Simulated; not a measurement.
A geometry from early in the relaxation of SiCl3 on the (111) surface of silicon (2x1 π-bonded chains, buckling started the other way; a constructed slab, bottom: 2 H on 2 bottom sites), one in a cell of 52 Å², started at the site 'top Si'.

```yaml
crystal:
  lattice:
    - [7.73575, 0.00000, 0.00000]
    - [0.00000, 6.69935, 0.00000]
    - [0.00000, 0.00000, 31.00000]
  atoms:
    - { symbol: Si, position: [0.00000, 0.00000, 0.35909] }
    - { symbol: Si, position: [0.50000, 0.00000, 0.35909] }
    - { symbol: Si, position: [0.25000, 0.50000, 0.35909] }
    - { symbol: Si, position: [0.75000, 0.50000, 0.35909] }
    - { symbol: Si, position: [0.00000, 0.33333, 0.38456] }
    - { symbol: Si, position: [0.50000, 0.33333, 0.38456] }
    - { symbol: Si, position: [0.25000, 0.83333, 0.38456] }
    - { symbol: Si, position: [0.75000, 0.83333, 0.38456] }
    - { symbol: Si, position: [0.00000, 0.33718, 0.46036] }
    - { symbol: Si, position: [0.50000, 0.33718, 0.46036] }
    - { symbol: Si, position: [0.25000, 0.82915, 0.46124] }
    - { symbol: Si, position: [0.75000, 0.82915, 0.46124] }
    - { symbol: Si, position: [0.25000, 0.16598, 0.48307] }
    - { symbol: Si, position: [0.75000, 0.16598, 0.48307] }
    - { symbol: Si, position: [0.00000, 0.66697, 0.48922] }
    - { symbol: Si, position: [0.50000, 0.66697, 0.48922] }
    - { symbol: Si, position: [0.25000, 0.16478, 0.55788] }
    - { symbol: Si, position: [0.75000, 0.16478, 0.55788] }
    - { symbol: Si, position: [0.00000, 0.66551, 0.56753] }
    - { symbol: Si, position: [0.50000, 0.66551, 0.56753] }
    - { symbol: Si, position: [0.00000, 0.01223, 0.58651] }
    - { symbol: Si, position: [0.50000, 0.01223, 0.58651] }
    - { symbol: Si, position: [0.25000, 0.48623, 0.59004] }
    - { symbol: Si, position: [0.75000, 0.48623, 0.59004] }
    - { symbol: Si, position: [0.00000, 0.13023, 0.65930] }
    - { symbol: Si, position: [0.50000, 0.13023, 0.65930] }
    - { symbol: Si, position: [0.25000, 0.33737, 0.66151] }
    - { symbol: Si, position: [0.75000, 0.33737, 0.66151] }
    - { symbol: Si, position: [0.00000, 0.83527, 0.70252] }
    - { symbol: Si, position: [0.50000, 0.83527, 0.70252] }
    - { symbol: Si, position: [0.25000, 0.66701, 0.68496] }
    - { symbol: Si, position: [0.75000, 0.66701, 0.68496] }
    - { symbol: H, position: [0.00000, 0.00048, 0.31059] }
    - { symbol: H, position: [0.50000, 0.00048, 0.31059] }
    - { symbol: H, position: [0.25000, 0.49986, 0.31055] }
    - { symbol: H, position: [0.75000, 0.49986, 0.31055] }
    - { symbol: Si, position: [0.00000, 0.83527, 0.77543] }
    - { symbol: Cl, position: [0.24820, 0.83527, 0.79801] }
    - { symbol: Cl, position: [0.87590, 0.08347, 0.79801] }
    - { symbol: Cl, position: [0.87590, 0.58707, 0.79801] }
```

Model: 40-atom slab, 12.2 Å thick at the start with caps and adatoms under the adsorbate (thin: gaps and levels are the slab's own), 3x3x1 mesh, Fermi-Dirac 0.01 eV, dipole correction, one frame; no symmetry held; spin-polarised, no spin-orbit, no U, no dispersion correction.

Question: Which of the free atoms feel forces over three tenths of the largest in PBE run with an electronic-structure code, and what are they? Held atoms (counted from 1): 1, 2, 3, 4, 5, 6, 7, 8, 9, 10, 11, 12, 13, 14, 15, 16, 33, 34, 35, 36.

Answer: 

```csv
atom,Fx (eV/Å),Fy,Fz
Si29,0.01,0.25,-0.98
Si32,-0.74,-0.04,-0.13
Si31,0.60,-0.14,-0.19
Si37,-0.04,0.22,0.51
Cl38,0.21,0.04,0.43
Cl39,-0.16,0.17,0.23
```
